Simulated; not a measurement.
rock salt NaF, (001) cell, strained to CdO (held in plane at the lattice of CdO): strain +1.43 and +1.43 % in plane, -0.67 % along the normal after relaxing.

```xyz
4
Lattice="3.3711 0.0000 0.0000 0.0000 3.3711 0.0000 0.0000 0.0000 4.6691" Properties=species:S:1:pos:R:3 pbc="T T T"
Na     0.0000     0.0000     0.0000
F      1.6856     1.6856     0.0000
Na     1.6856     1.6856     2.3345
F      0.0000     0.0000     2.3345
```

Levels used, each named beside its values: PBE (plane waves to 420 eV, PAW); r2SCAN (plane waves to 500 eV, PAW); PBE with spin-orbit coupling (plane waves to 420 eV, PAW); HSE06 (plane waves to 420 eV, PAW); HSE06 with spin-orbit coupling (plane waves to 420 eV, PAW). Geometries and values that name no level are of the first. Values not marked SOC have no spin–orbit coupling; PBE gaps are too small against experiment. Its k-point mesh 9×9×7, Fermi–Dirac width 0.01 eV. HSE06 ran on meshes of its own (6×6×4, 5×5×4); its edges and gaps are taken over the mesh and over extra points off it, mostly where PBE has its edges.

All levels ran on one geometry.

```json
[
 {"level": "PBE", "mesh": "9×9×7", "gap (eV)": "5.98", "valence edge over the mean potential (eV)": "-1.43", "conduction edge (eV)": "4.55"},
 {"level": "r2SCAN", "mesh": "9×9×7", "gap (eV)": "6.79", "valence edge over the mean potential (eV)": "-2.05", "conduction edge (eV)": "4.74"},
 {"level": "HSE06", "mesh": "6×6×4", "gap (eV)": "___", "valence edge over the mean potential (eV)": "___", "conduction edge (eV)": "___"},
 {"level": "PBE+SOC", "mesh": "9×9×7", "gap (eV)": "5.96", "valence edge over the mean potential (eV)": "-1.41", "conduction edge (eV)": "4.55"},
 {"level": "HSE06+SOC", "mesh": "5×5×4", "gap (eV)": "___", "valence edge over the mean potential (eV)": "___", "conduction edge (eV)": "___"}
]
```

Problem. What belongs in the gaps?

Solution. 
- HSE06, gap (eV): 8.11
- HSE06, valence edge over the mean potential (eV): -3.09
- HSE06, conduction edge (eV): 5.02
- HSE06+SOC, gap (eV): 8.08
- HSE06+SOC, valence edge over the mean potential (eV): -3.07
- HSE06+SOC, conduction edge (eV): 5.02
